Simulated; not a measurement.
Run on Se (P3_121, 3 atoms in the cell): zone-centre phonon calculation.

Level of theory: PBE, PAW files (plane waves).

```
CELL_PARAMETERS angstrom
      4.54716     0.00000     0.00000
     -2.27358     3.93796     0.00000
      0.00000     0.00000     5.02560
ATOMIC_POSITIONS crystal
  Se 0.21789 0.00000 0.33333
  Se 0.00000 0.21789 0.66667
  Se 0.78211 0.78211 0.00000
```

Reference input (self-consistent single point, DFT, PBE, plane waves, PAW files): kpoints.mp_grid.grid = 7 7 6; hamiltonian.xc = pbe; hamiltonian.pseudopotentials = {kind: paw} (the program's default PAW files); scf.occupations.method = fixed. This run's input differs from it in these lines:

```diff
@@ -17,6 +17,6 @@
   occupations: { method: fixed }
-output:
-  forces: true
-  eigenvalues: true
-  stress: true
+phonons:
+  method: dfpt
+  dielectric: true
+  rigid_motions: translations
```

Log, with long lists cut:

```
SCF iter   1: F=—  HF=-16407.350100 eV  |F-HF|=—  |Δ(HF+E_count)|=         —  Δρ=2.72e-2  dr2=4.21e-1  ethr=3.10e-3  ⟨swp⟩=4.7  Hψ=15585  notcnv=0  defer=328
all-band conjugate gradients solve this SCF's bands
preconditioner: auto → Resta (q_TF=auto, 2.457 Å⁻¹)
SCF iter   2: F=—  HF=-16407.284503 eV  |F-HF|=—  |Δ(HF+E_count)|=   6.56e-2  Δρ=1.50e-2  dr2=1.32e-1  ethr=8.77e-4  ⟨swp⟩=2.0  Hψ=5773  notcnv=0  defer=441
   [... lines left out ...]
SCF iter   6: F=—  HF=-16407.267084 eV  |F-HF|=—  |Δ(HF+E_count)|=   8.09e-5  Δρ=5.29e-5  dr2=3.02e-6  ethr=8.37e-8  ⟨swp⟩=2.0  Hψ=5476  notcnv=0  defer=292
SCF iter   7: F=—  HF=-16407.267093 eV  |F-HF|=—  |Δ(HF+E_count)|=   8.49e-6  Δρ=1.04e-5  dr2=9.02e-8  ethr=6.30e-9  ⟨swp⟩=2.0  Hψ=7696  notcnv=0  defer=148
SCF iter   8: F=—  HF=-16407.267093 eV  |F-HF|=—  |Δ(HF+E_count)|=   2.33e-7  Δρ=2.08e-6  dr2=3.14e-9  ethr=1.88e-10  ⟨swp⟩=2.0  Hψ=7696  notcnv=0  defer=151
SCF iter   9: F=-16407.267093 eV  HF=-16407.267093 eV  |F-HF|=1.46e-10  |Δ(HF+E_count)|=   1.12e-8  Δρ=2.85e-7  dr2=5.28e-11  ethr=1.00e-12  ⟨swp⟩=10.2  Hψ=30314  notcnv=0
SCF 1 converged in 9 iterations: F = -16407.267093 eV  dr2 = 5.28e-11
DFPT response loops at Γ: preconditioner auto → Resta (q_TF=auto, 2.457 Å⁻¹)  ε∞=6.9 (no band partly filled) …
── the response to a field inside a basis, on 10×10×8 k-points: an SCF that follows is theirs, and a resumed run solves both again ──
Crystal: 3 atoms, lattice volume = 89.991 Å³
Bands: 25, of which v1, the nominal top of the filled ones, is band 24 counted from 1 (23 counted from 0)
k-points: 220 of 800 (irreducible under 2 space group operations, time reversal used)
Initial density: handed on by an earlier stage of this run
   [... lines left out ...]
WARN: field response: ε∞ stands inside a basis, on 10×10×8 points …
Free energy (F): -16407.267093 eV
Fermi energy:    5.243450 eV
   [... lines left out ...]
        131.78      1             0.3832
        219.34      1             0.0026
        219.35      1             0.0028
        232.31      1             0.0000
  optical modes at Γ + LO–TO along q̂ = [0.0000, 0.0000, 1.0000]:
      ω (cm⁻¹)  modes    IR ((D/Å)²/amu)
         88.80      1             0.3788
        127.17      2             0.7669
        219.34      2             0.0053
        232.31      1             0.0000
```

The run converged; its two SCFs took 12 iterations in all.

Summary of the result:
Free energy E − TS (on the zero of these files): -16407.2671 eV
Top of the valence band (on the code's own zero): 5.24 eV
Gap on the k-point mesh: 1.24 eV
Zone-centre frequencies without the LO–TO term (cm⁻¹; negative means imaginary): 0, 0, 0, 85, 127, 127, 219, 219, 232
ε∞ (field response solved on 10×10×8 k-points, not the input's 7×7×6; the code estimates an error of about 0.05) (xx, yy, zz): 7.61, 7.61, 12.7
Born charges from the same field response (mean of the diagonal, e): Se 0.00, Se 0.00, Se 0.00. Only this mean vanishes: the tensors have elements of up to 0.66 e in size, so the modes can absorb infrared light though all atoms are Se.

The starting cell comes from a database of computed structures (which also holds hypothetical and non-ambient phases and stackings), without a prior relaxation at this level. Its lattice was rescaled by a random factor within 2.5 % of one.

Cost on one core of a shared machine: roughly 7 min.

Keys are those of the program.
